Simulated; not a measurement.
YN: response to strain

Take YN in the rock salt structure (space group Fm-3m, No. 225) as the base.

```yaml
crystal:
  lattice:
    - [0.00000, 2.42808, 2.42808]
    - [2.42808, 0.00000, 2.42808]
    - [2.42808, 2.42808, 0.00000]
  atoms:
    - { symbol: Y, position: [0.00000, 0.00000, 0.00000] }
    - { symbol: N, position: [0.50000, 0.50000, 0.50000] }
```

Cartesian axes are those of the cell as printed.

Strains are applied to the cell and any free atomic positions relax.

Level of theory: PBEsol, spin-orbit coupling left out.

Notes on the quantities. energy relative to the base: free energy F; pressure: mean of the normal stresses, compression positive.

| variant | energy relative to the base | pressure | band gap |
|---|---|---|---|
| base | 0 meV/atom | 0.0 GPa | 0.08 eV |
| tensor shear ε_xy = +1.14 % | +2.9 meV/atom | 0.0 GPa | zero |
| tensor shear ε_xy = +0.86 % | +1.7 meV/atom | 0.0 GPa | zero |
| tensor shear ε_xy = +1.71 % | +6.6 meV/atom | 0.0 GPa | zero |
| tensor shear ε_xy = +2.00 % | +9.0 meV/atom | 0.0 GPa | zero |
| tensor shear ε_xy = +0.57 % | … | 0.00 GPa | 0.05 eV |
| tensor shear ε_xy = +0.29 % | +0.2 meV/atom | 0.00 GPa | 0.06 eV |
| tensor shear ε_xy = +1.43 % | … | 0.0 GPa | zero |

Task: Complete the table.

Result: 
- tensor shear ε_xy = +0.57 %, energy relative to the base: +0.7 meV/atom
- tensor shear ε_xy = +1.43 %, energy relative to the base: +4.6 meV/atom

A case with no gap was solved on a k-mesh chosen for an insulator, which is coarse for it. Stability against distortions was not tested. All final runs are without spin polarisation. Gaps under 0.05 eV, about the width of the smearing, are given as zero. The zero or small gap of YN can change with the level of theory.
